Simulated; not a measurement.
Density of states of BeSe (F-43m) above the conduction band minimum, r2SCAN with spin-orbit coupling, rigid bands; cell volume 34.4 Å³.

```tsv
energy from edge (eV)	10⁻³ states/eV/cell
0.006	13.0
0.031	30.8
0.056	42.1
0.081	51.2
0.106	59.3
0.131	66.9
0.156	74.1
0.181	81.1
0.206	88.0
0.231	94.6
0.256	101
0.281	108
0.319	118
0.344	124
0.369	131
0.394	138
0.419	143
0.444	151
0.469	157
0.494	164
0.519	172
0.544	179
0.569	186
0.594	194
```

What effective density of states at 300 K does this give (∫ g(E) exp(−E/k_BT) dE, both spins, divided by the cell's size)?

1.9e19 cm⁻³, a density-of-states mass of 0.83 mₑ, valleys and band degeneracy included.

Geometry: cell and atoms relaxed with r2SCAN.
